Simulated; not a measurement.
The parent structure is ZrO₂ (space group P4_2/nmc, No. 137; a = 3.621 Å, c = 5.283 Å). Axes: x, y, z lie along a, b, c of the conventional cell.

The values are results of plane-wave PAW DFT at the PBE level (unnamed code 420 eV), no SOC, not measurements.

Base values:

- Pressure = 0.00 GPa
- Band gap = 4.04 eV
- Smallest direct gap = 4.13 eV

It is then changed as follows: tensor shear ε_xy = −1.35 % (engineering shear γ = -0.0270), atoms relaxed at fixed cell.

Problem. What happens to the energy relative to the base, pressure, band gap and smallest direct gap?

Solution. The energy grows by 4.0 meV/atom; the pressure (mean of the normal stresses, compression positive) goes from zero to 0.06 GPa; the band gap falls by 0.044 eV, from 4.04 eV to 3.99 eV; the smallest direct gap falls by 0.10 eV (4.13 eV → 4.03 eV).

The cells carry an imposed strain or load. Stability against distortions was not tested. This is not the structure that ZrO2 has at room temperature and ambient pressure.
